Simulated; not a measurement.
A computed series for K: response to strain

The reference is K in the bcc (W type) structure (space group Im-3m, No. 229; a = 5.288 Å; relaxed with 0.1 eV smearing). Axes: x, y, z lie along the cube axes.

Strains are applied to the cell and any free atomic positions relax.

Calculations: PBE/PAW, spin-orbit coupling left out.

Notes on the quantities. energy relative to the base: free energy F.

| variant | energy relative to the base | volume per atom |
|---|---|---|
| base | 0 meV/atom | 73.94 Å³ |
| tensor shear ε_xy = +0.86 % | +0.2 meV/atom | 73.93 Å³ |
| tensor shear ε_xy = +1.43 % | (withheld) | 73.92 Å³ |
| tensor shear ε_xy = +1.14 % | (withheld) | 73.93 Å³ |
| tensor shear ε_xy = +2.00 % | +1.0 meV/atom | 73.91 Å³ |
| tensor shear ε_xy = +0.29 % | 0.0 meV/atom | 73.94 Å³ |
| tensor shear ε_xy = +0.57 % | +0.1 meV/atom | 73.94 Å³ |
| tensor shear ε_xy = +1.71 % | +0.7 meV/atom | 73.92 Å³ |

Q: What belongs in the blanks?

A: 
- tensor shear ε_xy = +1.43 %, energy relative to the base: +0.5 meV/atom
- tensor shear ε_xy = +1.14 %, energy relative to the base: +0.3 meV/atom

Whether these cells are dynamically stable was not tested.
